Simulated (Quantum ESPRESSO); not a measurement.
A user runs Quantum ESPRESSO on BaNaH3Pd (P6_3/mmc, 12 atoms in the cell) and asks whether the run is sound. The aim is a self-consistent single point with DFT, LDA (PW92), plane waves, PseudoDojo standard norm-conserving (LDA) pseudopotentials.

Input as run:

```fortran
&control
    calculation = 'scf',
    prefix = 'run',
    outdir = './work',
    pseudo_dir = './',
    verbosity = 'high',
    tprnfor = .true.,
    tstress = .true.,
/
&system
    ibrav = 0,
    nat = 12,
    ntyp = 4,
    ecutwfc = 45,
    occupations = 'smearing',
    smearing = 'gauss',
    degauss = 0.0036749,
/
&electrons
    conv_thr = 1.0d-9,
/
ATOMIC_SPECIES
Na    22.9898  Na.upf
Ba   137.3270  Ba.upf
H      1.0080  H.upf
Pd   106.4200  Pd.upf
ATOMIC_POSITIONS alat
Na    0.000000000    0.000000000    0.509859348
Na    0.000000000    0.000000000    0.000000000
Ba    0.000000000    0.577350269    0.764789022
Ba    0.500000000    0.288675135    0.254929674
H     0.252075000    0.145535569    0.764789022
H     0.247925000    0.720489835    0.254929674
H     0.000000000    0.291071138    0.254929674
H     0.500000000    0.574954266    0.764789022
H     0.747925000    0.145535569    0.764789022
H    -0.247925000    0.720489835    0.254929674
Pd    0.500000000    0.288675135    0.764789022
Pd    0.000000000    0.577350269    0.254929674
K_POINTS automatic
3 3 3  0 0 0
CELL_PARAMETERS angstrom
   6.089659850     0.000000000     0.000000000
  -3.044829925     5.273800130     0.000000000
   0.000000000     0.000000000     6.209740000
```

Log, with long lists cut:

```
     Message from routine setup:
     using ibrav=0 with symmetry is DISCOURAGED, use correct ibrav instead
     G-vector sticks info
     --------------------
     sticks:   dense  smooth     PW     G-vecs:    dense   smooth      PW
   [... lines left out ...]
         8        H      tau(   8) = (  0.8319500  0.6639000  0.7500000  )
         9        H      tau(   9) = (  0.8319500  0.1680500  0.7500000  )
        10        H      tau(  10) = (  0.1680500  0.8319500  0.2500000  )
        11        Pd     tau(  11) = (  0.6666667  0.3333333  0.7500000  )
        12        Pd     tau(  12) = (  0.3333333  0.6666667  0.2500000  )

     number of k points=     6  Gaussian smearing, width (Ry)=  0.0037
                       cart. coord. in units 2pi/alat
        k(    1) = (   0.0000000   0.0000000   0.0000000), wk =   0.0740741
        k(    2) = (   0.0000000   0.0000000   0.3268875), wk =   0.1481481
        k(    3) = (   0.0000000   0.3849002   0.0000000), wk =   0.4444444
        k(    4) = (   0.0000000   0.3849002   0.3268875), wk =   0.8888889
        k(    5) = (   0.3333333   0.5773503   0.0000000), wk =   0.1481481
        k(    6) = (   0.3333333   0.5773503   0.3268875), wk =   0.2962963

     Dense  grid:    54861 G-vectors     FFT dimensions: (  50,  50,  54)

     Initial potential from superposition of free atoms

     starting charge      79.9603, renormalised to      80.0000
     Self-consistent Calculation

     iteration #  1     ecut=    45.00 Ry     beta= 0.70

---- Real-time Memory Report at c_bands before calling an iterative solver
           116 MiB given to the printing process from OS
            84 MiB allocation reported by mallinfo(arena+hblkhd)
------------------

     total energy              =    -838.46084927 Ry
     estimated scf accuracy    <       3.43032112 Ry

     iteration #  2     ecut=    45.00 Ry     beta= 0.70

---- Real-time Memory Report at c_bands before calling an iterative solver
   [... lines left out ...]

---- Real-time Memory Report at c_bands before calling an iterative solver
           149 MiB given to the printing process from OS
           123 MiB allocation reported by mallinfo(arena+hblkhd)
------------------

     total energy              =    -840.66480379 Ry
     estimated scf accuracy    <       0.00000011 Ry

     iteration # 11     ecut=    45.00 Ry     beta= 0.70

---- Real-time Memory Report at c_bands before calling an iterative solver
           149 MiB given to the printing process from OS
           124 MiB allocation reported by mallinfo(arena+hblkhd)
------------------
     End of self-consistent calculation

     the Fermi energy is     6.8378 ev

!    total energy              =    -840.66480381 Ry
     estimated scf accuracy    <          2.5E-10 Ry
     smearing contrib. (-TS)   =      -0.00000000 Ry
     internal energy E=F+TS    =    -840.66480381 Ry

     convergence has been achieved in  11 iterations

     Forces acting on atoms (cartesian axes, Ry/au):

     atom    1 type  1   force =     0.00000000   -0.00000000    0.00000000
     atom    2 type  1   force =     0.00000000    0.00000000    0.00000000
     atom    3 type  2   force =    -0.00000000   -0.00000000    0.00000000
     atom    4 type  2   force =     0.00000000   -0.00000000   -0.00000000
   [... lines left out ...]

     Total force =     0.026629     Total SCF correction =     0.000001

          total   stress  (Ry/bohr**3)                   (kbar)     P=     -645.84
  -0.00439716  -0.00000000   0.00000000         -646.85       -0.00        0.00
  -0.00000000  -0.00439716   0.00000000           -0.00     -646.85        0.00
   0.00000000   0.00000000  -0.00437671            0.00        0.00     -643.84

   JOB DONE.
```

Task: Is anything amiss in this input, and did it matter?

Result: The run is not sound. The fault is an energy in the wrong unit. A bare number is read in the key's own unit, and eV, Ry (13.6 eV) and Ha (27.2 eV) lie far apart, so the setting ends up far from the one that was meant. To fix it, convert the value to the unit that the key expects. The run converged in 11 iterations without an error; against the sound input the free energy goes up by 1.40 eV/atom, the pressure goes from -4.31 to -64.58 GPa, the largest force goes from 0.261 to 0.280 eV/Å and the gap on the mesh goes from 1.442 to 1.417 eV.

An input that runs soundly differs in these lines (not the only fix; some lines may just follow from the change or write a value another way):
```diff
-    ecutwfc = 45,
+    ecutwfc = 90,
```

With that input, the run converged in 12 iterations: free energy E − TS -11454.6429 eV; top of the valence band (on the code's own zero) 6.57 eV; gap on the k-point mesh 1.44 eV; pressure -4.31 GPa; largest force (vector length) 0.261 eV/Å (DFT, LDA (PW92), plane waves, PseudoDojo standard norm-conserving (LDA) pseudopotentials).

On the sound input: the starting cell comes from a database of computed structures (which also holds hypothetical and non-ambient phases and stackings), without a prior relaxation at this level. With a pressure of about -4 GPa the cell is away from its equilibrium volume at this level.
